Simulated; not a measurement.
Structure of liquid or glassy (it is in mid-quench) Si₁₈O₂₆C₁₂H₂₄ (periodic cell): The frame is taken from the quench, at a set temperature of 1595 K (mean kinetic temperature of the ramp that ends there 1712 K), run with the CHGNet potential and a short-range wall. O atoms were pushed apart under 1.9 Å during the dynamics, to hinder bonds among them. The volume is set by the preparation, not predicted. It is a model cell: composition and starting density were chosen by hand, and all elements were melted together. Levels lie close to the Fermi energy in this frame, and no moments were tried. The stretch lasted under a few ps.

```
CELL_PARAMETERS angstrom
     10.64564     0.00000     0.00000
      0.00000    10.64564     0.00000
      0.00000     0.00000    10.64564
ATOMIC_POSITIONS crystal
  Si 0.35259 0.52030 0.38688
  Si 0.21712 0.01724 0.52559
  Si 0.85331 0.49427 0.15131
  Si 0.53992 0.49389 0.15715
  Si 0.28599 0.79173 0.31710
  Si 0.95001 0.47526 0.56838
  Si 0.05126 0.78557 0.48558
  Si 0.72898 0.39346 0.88516
  Si 0.95186 0.04999 0.67733
  Si 0.65805 0.96046 0.03861
  Si 0.10467 0.36509 0.30471
  Si 0.97272 0.26271 0.89284
  Si 0.48434 0.75208 0.03687
  Si 0.93988 0.89995 0.91808
  Si 0.85270 0.06946 0.40358
  Si 0.66223 0.12964 0.26314
  Si 0.13424 0.26443 0.69527
  Si 0.69759 0.37907 0.58268
  O  0.81617 0.47259 0.98727
  O  0.57127 0.85983 0.14710
  O  0.99919 0.34438 0.63717
  O  0.19651 0.45179 0.38980
  O  0.89986 0.90203 0.75116
  O  0.32710 0.01858 0.61980
  O  0.15930 0.74544 0.37560
  O  0.36849 0.66782 0.33896
  O  0.47359 0.61416 0.08162
  O  0.55770 0.71269 0.88254
  O  0.46337 0.47087 0.29569
  O  0.01498 0.97029 0.23980
  O  0.10006 0.10573 0.63008
  O  0.68908 0.52859 0.18588
  O  0.25394 0.10188 0.40630
  O  0.89137 0.05751 0.54428
  O  0.93361 0.15708 0.78837
  O  0.11038 0.90642 0.53616
  O  0.11704 0.31267 0.84849
  O  0.88084 0.37781 0.43677
  O  0.38765 0.55644 0.52935
  O  0.81975 0.89678 0.02054
  O  0.09889 0.63220 0.68222
  O  0.69097 0.06971 0.13081
  O  0.37379 0.89897 0.39465
  O  0.29005 0.99532 0.93159
  C  0.18428 0.00459 0.96713
  C  0.67882 0.44984 0.73845
  C  0.86137 0.34285 0.32139
  C  0.36813 0.47732 0.62613
  C  0.69376 0.97178 0.40881
  C  0.00148 0.14711 0.04144
  C  0.96523 0.64000 0.19368
  C  0.95640 0.94177 0.33332
  C  0.02036 0.66219 0.60753
  C  0.06604 0.01842 0.00600
  C  0.95274 0.41151 0.24007
  C  0.79877 0.21391 0.33704
  H  0.52238 0.08775 0.30823
  H  0.40171 0.84519 0.98643
  H  0.09305 0.17416 0.08762
  H  0.75463 0.94680 0.49135
  H  0.87767 0.33979 0.84125
  H  0.64227 0.71489 0.84896
  H  0.60769 0.01346 0.45869
  H  0.39569 0.08448 0.60074
  H  0.73928 0.25372 0.62366
  H  0.90631 0.10199 0.08756
  H  0.02144 0.67714 0.11920
  H  0.01051 0.75845 0.93303
  H  0.24538 0.30262 0.60879
  H  0.39492 0.53651 0.70769
  H  0.45126 0.85785 0.41668
  H  0.56705 0.36099 0.54141
  H  0.16819 0.25715 0.22437
  H  0.25449 0.84691 0.18805
  H  0.04138 0.60769 0.26287
  H  0.92354 0.72397 0.24410
  H  0.23219 0.18132 0.38417
  H  0.64903 0.56103 0.73021
  H  0.68677 0.88249 0.36048
  H  0.44255 0.41031 0.60603
```

These are PBE, scalar-relativistic without spin-orbit coupling (plane waves to 420 eV, PAW) values and carry that method's errors. Sampling: the zone centre alone; Fermi-Dirac width 0.1 eV; no spin polarisation. One k-point is coarse where levels lie close to the Fermi energy, as here: forces can move by some tenths of an eV/Å on a denser mesh.

### Question
What static pressure (without the ions' kinetic part) does the frame have on this sampling and cutoff?

### Answer
-0.26 GPa

### Question
What forces act on the atoms?

### Answer

```csv
atom,Fx,Fy,Fz
Si1,-0.97,1.89,-1.48
Si2,-2.46,0.98,-0.24
Si3,-3.37,4.97,-3.98
Si4,0.80,-0.77,-0.10
Si5,1.72,0.74,-1.46
Si6,-2.12,-0.81,-1.49
Si7,-2.16,-2.24,-5.53
Si8,-0.50,-0.03,1.82
Si9,0.19,-1.46,3.36
Si10,-0.47,-4.26,-1.94
Si11,-1.09,-1.05,-0.92
Si12,2.21,-2.70,2.00
Si13,4.91,3.30,-2.49
Si14,0.72,-2.59,1.23
Si15,-2.49,0.84,-2.72
Si16,0.02,0.07,2.78
Si17,-1.77,1.66,-1.17
Si18,0.78,-0.02,2.11
O19,0.93,0.57,1.96
O20,-0.08,-1.35,-3.11
O21,2.08,0.31,0.34
O22,3.45,1.37,-0.16
O23,2.12,3.63,0.56
O24,4.18,1.41,2.01
O25,-3.08,-0.16,2.12
O26,-0.03,-0.27,-1.23
O27,-1.02,-2.25,1.93
O28,-1.12,0.77,1.71
O29,0.11,-1.74,-0.31
O30,-0.26,-1.56,1.61
O31,0.75,1.04,1.21
O32,1.89,-0.54,0.58
O33,0.45,-3.44,0.68
O34,0.00,0.31,2.41
O35,-0.47,-2.29,-1.88
O36,3.32,3.89,2.13
O37,0.33,-1.31,-1.52
O38,-0.14,0.72,2.48
O39,-0.94,0.86,-0.94
O40,-0.25,0.78,-1.36
O41,1.92,0.46,2.14
O42,0.83,2.51,0.91
O43,-1.31,-0.02,-0.35
O44,-1.44,0.02,0.69
C45,0.23,0.66,-0.70
C46,0.04,3.60,-1.43
C47,2.01,-2.06,0.71
C48,1.68,0.14,1.43
C49,0.07,0.84,1.41
C50,-0.05,-1.83,0.01
C51,-0.41,0.49,1.40
C52,1.08,0.45,-0.73
C53,-1.07,-2.15,-0.79
C54,-1.42,-0.45,-3.55
C55,-0.14,-5.52,1.68
C56,-1.52,0.79,-2.07
H57,1.30,1.36,-0.88
H58,-1.33,-0.26,0.01
H59,-1.92,1.12,0.92
H60,-0.82,-0.52,-0.07
H61,-1.20,1.34,-0.55
H62,-0.02,0.32,0.71
H63,1.15,-0.98,-0.79
H64,-1.67,-1.91,0.55
H65,0.17,-0.54,-0.35
H66,2.43,2.21,-0.38
H67,0.15,0.47,-1.22
H68,-1.01,2.00,-0.52
H69,-0.32,0.10,1.16
H70,-0.79,-0.73,0.60
H71,0.37,-0.20,0.46
H72,-0.13,0.10,-1.14
H73,-0.08,1.10,0.46
H74,0.46,-0.48,0.67
H75,-1.44,0.17,-0.97
H76,-0.02,-0.81,-0.70
H77,-1.49,3.37,-0.92
H78,0.38,-2.73,0.61
H79,-0.63,-0.08,-0.49
H80,-0.24,-1.62,1.07
```
(forces in eV/Å)
